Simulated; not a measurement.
# Energy of GeS (space group No. 216) less that of GeS (space group No. 62), by level of theory

The No. 216 phase is a hypothetical zincblende structure; No. 62 is the layered orthorhombic structure that GeS takes in nature. No measured value is used here.

```json
[
 {"level (code)": "PBE", "value (meV/atom)": "304"},
 {"level (code)": "PBEsol", "value (meV/atom)": "391"},
 {"level (code)": "PBE-D3(BJ)", "value (meV/atom)": "384"}
]
```

PBE-D3(BJ): a distance lies near a switch of the dispersion term, which can move the cell. Each level is taken at its own relaxed cell. The program's density-functional and Hartree–Fock values are scalar-relativistic unless marked +SOC, with PAW data made under PBE.

The program is a quantum-chemistry and plane-wave code.
